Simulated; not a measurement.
Base system: ZrN in the rock salt structure (space group Fm-3m, No. 225; a = 4.595 Å). Axes: x, y, z lie along the cube axes.

Method: PBE, no spin-orbit coupling.

One change was made to it: a (001) slab was cut from it and its atoms relaxed, with the in-plane cell held at the bulk's. Results:

The thickness between the outermost nuclei amounts to 13.89 Å; the excess energy per area of both faces (slab less bulk energy over the cell's area: twice a surface energy) is 2.8 J/m² (uncertain by up to 0.2 J/m²); the band gap remains zero; the shortest interatomic distance falls by 0.244 bohr to 4.098 bohr.

Which change produced these results?
A) 3 layers
B) 5 layers
C) 2 layers
D) 4 layers
E) 7 layers

E, 7 layers. For comparison, the excess energy per area of both faces in the other runs: 5 layers gives 2.8 J/m²; 3 layers gives 2.7 J/m²; 2 layers gives 2.8 J/m²; 4 layers gives 2.8 J/m².

Slab and bulk use different k-meshes, which limits the precision of the excess energy. No symmetry-breaking start was tried, so stability is untested.
